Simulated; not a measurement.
**A computed series for KI: response to strain**

The parent structure is KI in the rock salt structure (space group Fm-3m, No. 225; a = 7.0056 Å). Axes: x, y, z lie along the cube axes.

Strains are applied to the cell and any free atomic positions relax.

The values are results of PBEsol, no spin-orbit coupling, not measurements.

Notes on the quantities. energy relative to the base: free energy F.

```csv
change,band gap,volume per atom,energy relative to the base
base,3.87 eV,42.98 Å³,0 meV/atom
tensor shear ε_xy = +1.14 %,[?],42.97 Å³,+0.2 meV/atom
tensor shear ε_xy = +0.86 %,3.85 eV,42.97 Å³,+0.1 meV/atom
tensor shear ε_xy = +1.43 %,3.83 eV,42.97 Å³,+0.4 meV/atom
tensor shear ε_xy = +2.00 %,3.81 eV,42.96 Å³,+0.7 meV/atom
tensor shear ε_xy = +0.57 %,3.86 eV,42.98 Å³,+0.1 meV/atom
tensor shear ε_xy = +1.71 %,3.82 eV,42.97 Å³,+0.5 meV/atom
tensor shear ε_xy = +0.29 %,3.87 eV,42.98 Å³,0.0 meV/atom
```

Problem. Some entries are withheld; estimate them.

Solution. 
- tensor shear ε_xy = +1.14 %, band gap: 3.84 eV

With I present, leaving out spin-orbit coupling can change the band edges. Stability against distortions was not tested.
